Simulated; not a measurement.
Consider a 16-atom cell of Be(S,Se) started in the zinc blende structure, site fractions S 0.500, Se 0.500, short-range order -0.17 among the nearest mixed sites (0 is random, a negative value favours unlike neighbours), space group Ima2 at the end, an ordered arrangement that its symmetry holds. Its start:

```
CELL_PARAMETERS angstrom
      0.00000     5.02994     5.02994
      5.02986    -0.00023     5.03017
      5.02986     5.03017    -0.00023
ATOMIC_POSITIONS crystal
  Be 0.99634 0.99732 0.99732
  Be 0.00608 0.99321 0.50655
  Be 0.00608 0.50655 0.99321
  Be 0.00901 0.49732 0.49732
  Be 0.50437 0.00334 0.00334
  Be 0.49415 0.00655 0.49321
  Be 0.49415 0.49321 0.00655
  Be 0.48895 0.50334 0.50334
  Se 0.12119 0.12508 0.12508
  S  0.12378 0.12622 0.62622
  S  0.12378 0.62622 0.12622
  S  0.12264 0.62501 0.62501
  S  0.62734 0.12501 0.12501
  Se 0.62675 0.12325 0.62325
  Se 0.62675 0.62325 0.12325
  Se 0.62864 0.62508 0.62508
```

The mixing enthalpy is taken against the end members in the zinc blende type, relaxed in the same cell and mesh.

Method: PBE (plane waves to 420 eV, PAW). Spin–orbit coupling is left out; PBE gaps are too small against experiment. Its k-point mesh 4×4×4, Fermi–Dirac width 0.01 eV.

| end member | weight | volume per atom (Å³) | PBE gap (eV) |
|---|---|---|---|
| BeS | 0.500 | 14.47 | 3.14 |
| BeSe | 0.500 | 17.37 | 2.68 |

Problem. Predict the alloy's volume, bond lengths, mixing enthalpy and gap.

Solution. 
- volume per atom: 15.89 Å³
- Be–S bonds (within 1.22 times the sum of covalent radii): 2.140 Å on average, from 2.111 to 2.164 (16)
- Be–Se bonds (within 1.22 times the sum of covalent radii): 2.215 Å on average, from 2.197 to 2.238 (16)
- mixing enthalpy per site of the mixed sublattice: 34 meV
- departure of the mean lattice parameter from Vegard's line: under 0.15 %, inside the noise of the relaxations
- PBE gap over the mesh and listed points off it: 2.51 eV
